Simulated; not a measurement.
## Planar faults of Sn

In-plane lattice held at the perfect crystal's; energies per fault against the perfect crystal. 3C is the diamond structure (grey tin) and 2H is hexagonal diamond (lonsdaleite type), hypothetical for tin. Each layer is a double layer of atoms.

Level of theory: PBE (plane waves to 420 eV, PAW). Spin–orbit coupling is left out.

| fault | layers in the cell | energy (mJ/m²) | excess height (Å) |
|---|---|---|---|
| extrinsic fault in 3C | 10 | 58 | +0.01 |
| I2 fault in 2H | 14 | -53 | -0.04 |
| E fault in 2H | 9 | -80 | -0.05 |
| I1 fault in 2H | 8 | -26 | -0.01 |
| intrinsic fault in 3C | 8 | 57 | +0.02 |
| twin boundary in 3C | 8 | [?] | 0.00 |

**Question.** What belongs in the gaps?

**Answer.** 
- twin boundary in 3C, energy (mJ/m²): 29
